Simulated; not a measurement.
# Response to strain in NaCl

Consider NaCl in the rock salt structure (space group Fm-3m, No. 225; a = 5.601 Å).

Strains are applied to the cell and any free atomic positions relax.

Calculations: PBEsol (PAW; 420 eV plane waves; no spin-orbit coupling).

Notes on the quantities. energy relative to the base: free energy F; hole mass: degenerate bands, along [100].

```
change                    energy relative to the base   electron mass                 hole mass  band gap
------------------------  ---------------------------  --------------  ------------------------  --------
base                                       0 meV/atom  0.39 mₑ (at Γ)  0.60, 2.7, 2.7 mₑ (at Γ)   5.01 eV
isotropic strain −3.00 %                 +16 meV/atom  0.38 mₑ (at Γ)  0.55, 2.4, 2.4 mₑ (at Γ)   5.38 eV
isotropic strain −2.00 %                +7.0 meV/atom  0.38 mₑ (at Γ)  0.57, 2.5, 2.5 mₑ (at Γ)   5.25 eV
isotropic strain −1.50 %                +3.9 meV/atom  0.38 mₑ (at Γ)  0.57, 2.6, 2.6 mₑ (at Γ)   5.19 eV
isotropic strain −1.00 %                +1.7 meV/atom  0.38 mₑ (at Γ)  0.58, 2.6, 2.6 mₑ (at Γ)   5.13 eV
isotropic strain −0.50 %                +0.4 meV/atom  0.39 mₑ (at Γ)  0.59, 2.6, 2.6 mₑ (at Γ)   5.07 eV
isotropic strain +0.50 %                +0.4 meV/atom  0.39 mₑ (at Γ)  0.61, 2.7, 2.7 mₑ (at Γ)   4.96 eV
isotropic strain +1.00 %                +1.5 meV/atom  0.39 mₑ (at Γ)  0.62, 2.8, 2.8 mₑ (at Γ)   4.90 eV
isotropic strain +1.50 %                +3.4 meV/atom  0.39 mₑ (at Γ)  0.62, 2.8, 2.8 mₑ (at Γ)   4.85 eV
isotropic strain +2.50 %                +9.0 meV/atom  0.40 mₑ (at Γ)  0.64, 2.9, 2.9 mₑ (at Γ)   4.75 eV
```

Masses are band curvatures over ±0.01 Å⁻¹ around the edge. Stability against distortions was not tested.
